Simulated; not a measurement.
AgBr (Fm-3m), the program with PBEsol with spin-orbit coupling, rigid bands: Condition of this run: spin-orbit coupling switched on. band gap 0.42 eV, N_c = 2.00e18 cm⁻³ and N_v = 5.70e19 cm⁻³ at 300 K, conductivity masses of 0.187 mₑ (electrons) and 0.640 mₑ (holes). Take k_BT = 0.02585 eV.

Q: A film of it is 5 nm thick. Estimate the confinement energies in an infinite well.

A: ħ²π²/(2m t²) = 0.376 eV·nm²/(m/mₑ × t²) gives 80.4 meV for electrons and 23.5 meV for holes, so the gap would widen to about 0.52 eV. Finite barriers and nonparabolic bands lower this, and with several valleys or bands the heaviest mass along the normal sets the lowest level, not this average.

Q: Find the intrinsic carrier density and the intrinsic Fermi level.

A: n_i = √(N_c N_v) exp(−E_g/2k_BT) = 1.07e19 × exp(−8.12) = 3.2e15 cm⁻³. The level lies (k_BT/2) ln(N_v/N_c) = 43 meV from mid-gap (positive towards the conduction band). Each 0.1 eV added to the gap lowers n_i by a factor of 6.9.

Q: What thermal injection velocity √(2k_BT/πm) limits a ballistic channel?

A: 1.24e7 cm/s for electrons and 6.73e6 cm/s for holes, a ratio of √(m_h/m_e) = 1.85, for dilute carriers.

Rigid, parabolic bands with the computed gap, which PBEsol puts far too low for AgBr: the real intrinsic density is many orders of magnitude smaller. The masses take one relaxation time for all states.
